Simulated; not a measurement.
CdI2 on Bi2Se3 (CdI2 octahedral (1T); the planes next to the gap being Se below and I above; facing atoms over hollows or bridges; layers strained to one cell), space group P3m1.

```
CELL_PARAMETERS angstrom
      4.12556     0.00000     0.00000
     -2.06278     3.57284     0.00000
      0.00000     0.00000    31.94000
ATOMIC_POSITIONS crystal
  Se 0.33333 0.66667 0.27490
  Bi 0.66667 0.33333 0.32474
  Se 0.00000 0.00000 0.38664
  Bi 0.33333 0.66667 0.44853
  Se 0.66667 0.33333 0.49840
  I  0.33333 0.66667 0.62609
  Cd 0.00000 0.00000 0.68267
  I  0.66667 0.33333 0.73924
```

These are PBE (plane waves to 420 eV, PAW) values and carry that method's errors. Spin–orbit coupling is left out; with elements this heavy it can move edges by tenths of an eV. Its k-point mesh 9×9×1, Fermi–Dirac width 0.01 eV. A dipole correction is on. The atoms were relaxed in a fixed cell without a dispersion term, which leaves the two layers too far apart.

Task: List the levels next to the gap at Γ of this cell's own (folded) zone, from the top of the valence band (the table ends after a fixed count of bands, which can cut a degenerate set).

Result: 
| band | E − E_v (eV) |
|---|---|
| v4 | -0.407 |
| v3 | -0.314 |
| v2 | -0.120 |
| v1 | -0.120 |
| c1 | 1.006 |
| c2 | 2.242 |
| c3 | 2.242 |
| c4 | 2.702 |
